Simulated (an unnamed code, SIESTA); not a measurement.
**Zr₄CuNi (I422, 6 atoms in the cell) computed with different codes at matched settings**

Self-consistent single point.

```
Zr4CuNi
1.0
   -3.29512     3.29512     2.60385
    3.29512    -3.29512     2.60385
    3.29512     3.29512    -2.60385
Zr Cu Ni
4 1 1
Direct
  0.41119   0.91119   0.82238
  0.91119   0.08881   0.50000
  0.08881   0.58881   0.17762
  0.58881   0.41119   0.50000
  0.50000   0.50000   0.00000
  0.00000   0.00000   0.00000
```

Shared settings, as the unnamed code writes them: kpoints.mp_grid.grid = 5 5 5; magnetization.spin_orbit = true; scf.occupations.method = gaussian; scf.occupations.width = 0.136 eV. Potentials and cutoffs stand in the table.

| code | model | pressure (GPa) | largest force (eV/Å) | cutoff |
|---|---|---|---|---|
| unnamed code | PBEsol with spin-orbit coupling, PAW files made with PBE | -5.07 | 0.043 | 420 eV |
| SIESTA | GGA PBEsol with spin-orbit coupling, numerical atomic orbitals DZP, PseudoDojo PBEsol fully relativistic norm-conserving potentials (rewritten from UPF to PSML) | – | 0.077 | grid 400 Ry |

A dash marks a value that a program does not give, or that is left out as unsure.

The largest forces differ in size by about 0.03 eV/Å, but this understates the disagreement: the forces on the Zr atoms point in nearly opposite directions in the two codes.

SIESTA uses small atom-centred bases, whose incompleteness enters pressures, forces and empty levels differently from a plane-wave cutoff.

The starting cell comes from a database of computed structures (which also holds hypothetical and non-ambient phases and stackings), without a prior relaxation at this level.

Left out of this page: Elk (not drawn, or without a comparable value).

Keys are those of the unnamed code.
